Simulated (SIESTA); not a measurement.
SIESTA run on N₂ (P1, 4 atoms in the cell): self-consistent single point.

Method: SIESTA 5.4.2 with LDA PW92, numerical atomic orbitals DZP, PseudoDojo LDA standard norm-conserving potentials (rewritten from UPF to PSML).

The change in words: atoms moved at random. Reference geometry:
```
CELL_PARAMETERS angstrom
      4.16723     0.00000     0.00000
     -2.08361     3.60893     0.00000
      0.00000     0.00000     7.00600
ATOMIC_POSITIONS crystal
  N  0.33333 0.66667 0.32893
  N  0.66667 0.33333 0.67107
  N  0.66667 0.33333 0.82893
  N  0.33333 0.66667 0.17107
```

Reference input (self-consistent single point, DFT, LDA PW92, numerical atomic orbitals DZP, PseudoDojo LDA standard norm-conserving potentials (rewritten from UPF to PSML)): XC.functional = LDA; XC.authors = PW92; potentials = PseudoDojo LDA standard; PAO.BasisSize = DZP; PAO.EnergyShift = 0.01 Ry; MeshCutoff = 400 Ry; kgrid.MonkhorstPack = 5 5 3; OccupationFunction = FD; ElectronicTemperature = 10 K; MaxSCFIterations = 150; SCF.Mixer.Method = Pulay; SCF.Mixer.Weight = 0.2. This run's input differs from it in these lines:

```diff
@@ -17,6 +17,6 @@
 %block AtomicCoordinatesAndAtomicSpecies
-    -0.000002084    2.405952536    2.304483580  1
-     2.083617084    1.202974464    4.701516420  1
-     2.083617084    1.202974464    5.807483580  1
-    -0.000002084    2.405952536    1.198516420  1
+     0.012280827    2.416292112    2.362430206  1
+     2.112506406    1.199246442    4.637873916  1
+     2.079247743    1.243643462    5.798228654  1
+    -0.036807059    2.358675593    1.213467224  1
 %endblock AtomicCoordinatesAndAtomicSpecies
```

The program printed (abridged):

```
        iscf     Eharris(eV)        E_KS(eV)     FreeEng(eV)     dDmax    Ef(eV) dHmax(eV)
   scf:    1    -1135.032420    -1123.381649    -1123.381649  0.918342 -7.896821  0.597547
   scf:    2    -1123.457925    -1123.420681    -1123.420681  0.013186 -7.902962  0.455584
   scf:    3    -1123.495661    -1123.463328    -1123.463328  0.032371 -7.899716  0.121268
   scf:    4    -1123.464763    -1123.464062    -1123.464062  0.004158 -7.855623  0.040759
   scf:    5    -1123.464262    -1123.464166    -1123.464166  0.001881 -7.834092  0.006217
   scf:    6    -1123.464170    -1123.464168    -1123.464168  0.000353 -7.832131  0.000674
   scf:    7    -1123.464169    -1123.464168    -1123.464168  0.000056 -7.831620  0.000348
SCF Convergence by DM+H criterion
max |DM_out - DM_in|         :     0.0000564747
max |H_out - H_in|      (eV) :     0.0003482968
SCF cycle converged after 7 iterations

Using DM_out to compute the final energy and forces

siesta: E_KS(eV) =            -1123.4642

siesta: E_KS - E_eggbox =     -1123.4642

siesta: Atomic forces (eV/Ang):
     1   -0.164236   -0.200313   -3.725927
     2   -0.142017    0.197857    4.850607
     3    0.139871   -0.196858   -4.871384
     4    0.166152    0.199542    3.747066
   Tot   -0.000229    0.000228    0.000363
   Max    4.871384
   Res    2.507222    sqrt( Sum f_i^2 / 3N )
   Max    4.871384    constrained

Stress tensor Voigt[x,y,z,yz,xz,xy] (kbar):       15.99       15.78      180.43        6.61        0.33        0.12
(Free)E + p*V (eV/cell)    -1128.1159
   [... lines left out ...]
siesta: FreeEng =     -1123.464168
   [... lines left out ...]
siesta:     0.009983    0.000076    0.000205
siesta:     0.000076    0.009847    0.004127
siesta:     0.000205    0.004127    0.112617

siesta: Cell volume =        105.364837 Ang**3

siesta: Pressure (static):
siesta:                Solid            Molecule  Units
siesta:          -0.00048084         -0.00013477  Ry/Bohr**3
siesta:          -0.04414876         -0.01237391  eV/Ang**3
siesta:         -70.73410550        -19.82518786  kBar
```

The run converged in 7 iterations. Against the reference run the free energy rises by 30.5 meV/atom, the pressure goes from 0.70 to -7.07 GPa, the largest force goes from 2.377 to 4.877 eV/Å and the gap on the mesh goes from 7.138 to 6.493 eV.

The starting cell comes from a database of computed structures (which also holds hypothetical and non-ambient phases and stackings), without a prior relaxation at this level. For this run, on top of that: atoms moved at random. Values carry the incompleteness of an atom-centred basis. The pressure of about -7 GPa comes mainly from the moved atoms, which stretch the N–N bonds, and says little about the equilibrium volume: the reference run in the same cell gives 0.70 GPa. Forces in this geometry exceed 1 eV/Å.
